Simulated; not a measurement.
Start of a relaxation of fcc Al (0 0 1) on zinc-blende GaAs (1 1 1) (film strained to the substrate, faces as cut), prepared with a machine-learned potential:

```
CELL_PARAMETERS angstrom
     10.74914     0.00000    -0.00336
      0.76779     3.98958     0.00414
      0.37541     0.47339    26.12137
ATOMIC_POSITIONS crystal
  As 0.24991 0.76158 0.03005
  As 0.90258 0.45171 0.03322
  As 0.57009 0.13540 0.02487
  As 0.01782 0.86565 0.16330
  As 0.68385 0.53215 0.16167
  As 0.35473 0.19666 0.16321
  As 0.79205 0.95697 0.29235
  As 0.46148 0.61898 0.29210
  As 0.12766 0.29587 0.28921
  As 0.56786 0.03451 0.42392
  As 0.23349 0.72824 0.41861
  As 0.90393 0.38604 0.42112
  Ga 0.24143 0.75749 0.13374
  Ga 0.90952 0.42403 0.13239
  Ga 0.57437 0.09156 0.12928
  Ga 0.01312 0.85678 0.25922
  Ga 0.68386 0.51479 0.25874
  Ga 0.35274 0.17668 0.25971
  Ga 0.79127 0.94546 0.38735
  Ga 0.45886 0.60450 0.38670
  Ga 0.12432 0.28616 0.38266
  Ga 0.57845 0.77467 0.51286
  Ga 0.19841 0.82229 0.51115
  Ga 0.95545 0.45636 0.51204
  Al 0.17297 0.85173 0.65486
  Al 0.37105 0.28364 0.65358
  Al 0.57314 0.70017 0.65986
  Al 0.77683 0.08068 0.65482
  Al 0.97520 0.45394 0.65533
  Al 0.17519 0.34484 0.57783
  Al 0.38221 0.78931 0.57928
  Al 0.57715 0.21829 0.58371
  Al 0.76991 0.59741 0.58035
  Al 0.97843 0.94866 0.57845
  Al 0.16969 0.84595 0.80616
  Al 0.38246 0.25723 0.80862
  Al 0.57383 0.66554 0.80892
  Al 0.76230 0.06645 0.80975
  Al 0.97333 0.44385 0.80625
  Al 0.17656 0.34601 0.72997
  Al 0.37320 0.77186 0.73375
  Al 0.57437 0.18529 0.73161
  Al 0.77488 0.57054 0.73411
  Al 0.97261 0.94857 0.72994
  Al 0.15778 0.83262 0.94424
  Al 0.34371 0.21900 0.99391
  Al 0.56561 0.64430 0.96600
  Al 0.79849 0.00487 0.00558
  Al 0.98416 0.41749 0.94463
  Al 0.18871 0.32970 0.87716
  Al 0.38275 0.74443 0.88922
  Al 0.56964 0.15350 0.88396
  Al 0.75833 0.55400 0.89133
  Al 0.95387 0.94500 0.87745
```

Computed with PBE (plane waves to 420 eV, PAW). Scalar-relativistic, without spin–orbit coupling; the runs are not spin-polarised. Its k-point mesh 3×7×1, Fermi–Dirac width 0.05 eV.

Held fixed: cell quantities a, b, gamma; free forces relaxed under 0.04 eV/Å.

Task: What does it relax into, and how much energy is released?

Result: The energy falls by 0.942 eV, and the end has space group P1.

```
CELL_PARAMETERS angstrom
     10.74899     0.00013    -0.05626
      0.76781     3.98957     0.01057
      0.24673     0.54070    25.66871
ATOMIC_POSITIONS crystal
  As 0.27708 0.76296 0.03095
  As 0.86740 0.46021 0.02992
  As 0.57249 0.11136 0.02876
  As 0.01440 0.87143 0.15703
  As 0.68231 0.53718 0.16019
  As 0.34959 0.19879 0.15956
  As 0.79330 0.96527 0.29009
  As 0.45956 0.61567 0.29041
  As 0.12614 0.30001 0.28514
  As 0.57218 0.02407 0.42326
  As 0.23375 0.73661 0.41613
  As 0.90914 0.39106 0.41843
  Ga 0.23816 0.76062 0.12726
  Ga 0.90330 0.43144 0.12596
  Ga 0.57162 0.09712 0.12769
  Ga 0.01310 0.86066 0.25454
  Ga 0.68151 0.52451 0.25779
  Ga 0.35074 0.17800 0.25661
  Ga 0.79277 0.94601 0.38810
  Ga 0.46103 0.59633 0.38830
  Ga 0.12577 0.29440 0.38128
  Ga 0.57571 0.77300 0.51524
  Ga 0.18252 0.83409 0.51049
  Ga 0.96435 0.46085 0.51151
  Al 0.17443 0.86078 0.65736
  Al 0.37504 0.27994 0.65635
  Al 0.57411 0.69537 0.65907
  Al 0.77361 0.08366 0.65678
  Al 0.97429 0.46623 0.65753
  Al 0.17800 0.35496 0.58070
  Al 0.37475 0.79279 0.57914
  Al 0.57404 0.22924 0.58294
  Al 0.77317 0.60174 0.58008
  Al 0.96972 0.96882 0.58092
  Al 0.17496 0.84386 0.81116
  Al 0.38025 0.24724 0.81180
  Al 0.57413 0.65113 0.81215
  Al 0.76848 0.05328 0.81173
  Al 0.97466 0.44592 0.81125
  Al 0.17529 0.35132 0.73392
  Al 0.37650 0.76387 0.73463
  Al 0.57385 0.17286 0.73422
  Al 0.77144 0.56670 0.73480
  Al 0.97302 0.95599 0.73397
  Al 0.15819 0.82726 0.95099
  Al 0.36043 0.22887 0.98047
  Al 0.57253 0.62156 0.96779
  Al 0.78391 0.01004 0.97967
  Al 0.99022 0.41447 0.95100
  Al 0.19408 0.32218 0.88471
  Al 0.38180 0.73115 0.89261
  Al 0.57376 0.13546 0.89029
  Al 0.76538 0.53778 0.89271
  Al 0.95368 0.94324 0.88472
```
